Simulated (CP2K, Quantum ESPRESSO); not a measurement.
A Quantum ESPRESSO input for a self-consistent single point of a (100) slab of KZnF3 (cut from a parent of space group no. 221; 10 atoms in the cell) (DFT, PBE, plane waves, PseudoDojo stringent norm-conserving (PBE) pseudopotentials):

```fortran
&CONTROL
    calculation = 'scf',
    prefix = 'kznf3',
    outdir = './out',
    pseudo_dir = './',
    tprnfor = .true.,
    tstress = .true.,
/
&SYSTEM
    ibrav = 6,
    A = 3.95020900,
    C = 18.07110000,
    nat = 10,
    ntyp = 3,
    ecutwfc = 85,
    occupations = 'smearing',
    smearing = 'gauss',
    degauss = 0.0147,
/
&ELECTRONS
    conv_thr = 1e-10,
    mixing_beta = 0.3,
    mixing_mode = 'local-TF',
/
ATOMIC_SPECIES
K     39.0983  K.upf
Zn    65.3800  Zn.upf
F     18.9984  F.upf
ATOMIC_POSITIONS {angstrom}
K     0.00000000    0.00000000    8.02369490
K     0.00000000    0.00000000   12.07109724
Zn    1.97510450    1.97510450    6.00000276
Zn    1.97510450    1.97510450   10.04740510
F     1.97510450    1.97510450    8.02369490
F     0.00000000    1.97510450    6.00000276
F     1.97510450    0.00000000    6.00000276
F     1.97510450    1.97510450   12.07109724
F     0.00000000    1.97510450   10.04740510
F     1.97510450    0.00000000   10.04740510
K_POINTS {automatic}
4 4 1  0 0 0
```

Problem. Translate this input to CP2K.

Solution. This is the input that was run; spellings and numerical settings could be chosen otherwise.

```
&GLOBAL
  PROJECT calc
  RUN_TYPE ENERGY_FORCE
  PRINT_LEVEL LOW
&END GLOBAL
&FORCE_EVAL
  METHOD Quickstep
  STRESS_TENSOR ANALYTICAL
  &DFT
    BASIS_SET_FILE_NAME BASIS_MOLOPT
    POTENTIAL_FILE_NAME GTH_POTENTIALS
    &QS
      METHOD GPW
      EPS_DEFAULT 1E-11
    &END QS
    &MGRID
      CUTOFF 600
      REL_CUTOFF 50
      NGRIDS 5
    &END MGRID
    &SCF
      SCF_GUESS ATOMIC
      EPS_SCF 1E-6
      MAX_SCF 100
      ADDED_MOS 14
      &DIAGONALIZATION
        ALGORITHM STANDARD
      &END DIAGONALIZATION
      &MIXING
        METHOD BROYDEN_MIXING
        ALPHA 0.2
        NBUFFER 8
      &END MIXING
      &SMEAR ON
        METHOD GAUSSIAN
        SIGMA [eV] 0.2
      &END SMEAR
    &END SCF
    &KPOINTS
      SCHEME MONKHORST-PACK 4 4 1
      GAMMA_CENTERED T
    &END KPOINTS
    &XC
      &XC_FUNCTIONAL PBE
      &END XC_FUNCTIONAL
    &END XC
    &PRINT
      &MO
        EIGENVALUES T
        OCCUPATION_NUMBERS T
        NDIGITS 8
        FILENAME mo
        &EACH
          QS_SCF 0
        &END EACH
        ADD_LAST NUMERIC
      &END MO
      &MULLIKEN OFF
      &END MULLIKEN
    &END PRINT
  &END DFT
  &SUBSYS
    &CELL
      A 3.95020900 0.00000000 0.00000000
      B 0.00000000 3.95020900 0.00000000
      C 0.00000000 0.00000000 18.07110000
      PERIODIC XYZ
    &END CELL
    &COORD
      SCALED
      K        0.00000000     0.00000000     0.44400700
      K        0.00000000     0.00000000     0.66797800
      Zn       0.50000000     0.50000000     0.33202200
      Zn       0.50000000     0.50000000     0.55599300
      F        0.50000000     0.50000000     0.44400700
      F        0.00000000     0.50000000     0.33202200
      F        0.50000000     0.00000000     0.33202200
      F        0.50000000     0.50000000     0.66797800
      F        0.00000000     0.50000000     0.55599300
      F        0.50000000     0.00000000     0.55599300
    &END COORD
    &KIND K
      BASIS_SET DZVP-MOLOPT-SR-GTH
      POTENTIAL GTH-PBE-q9
    &END KIND
    &KIND Zn
      BASIS_SET DZVP-MOLOPT-SR-GTH
      POTENTIAL GTH-PBE-q12
    &END KIND
    &KIND F
      BASIS_SET DZVP-MOLOPT-SR-GTH
      POTENTIAL GTH-PBE-q7
    &END KIND
  &END SUBSYS
  &PRINT
    &FORCES ON
    &END FORCES
    &STRESS_TENSOR ON
    &END STRESS_TENSOR
  &END PRINT
&END FORCE_EVAL
```

Basis, cutoffs, solver keys and any potentials are the target program's own. This input uses DFT PBE, GPW, DZVP-MOLOPT-SR-GTH basis, GTH-PBE potentials (GTH_POTENTIALS).

The starting cell comes from a database of computed structures (which also holds hypothetical and non-ambient phases and stackings), without a prior relaxation at this level. The slab is cut from that crystal, and its faces are unrelaxed. Its lattice was rescaled in the plane by a random factor within 2.5 % of one. For this run, on top of that: lattice scaled in the plane by 0.98.
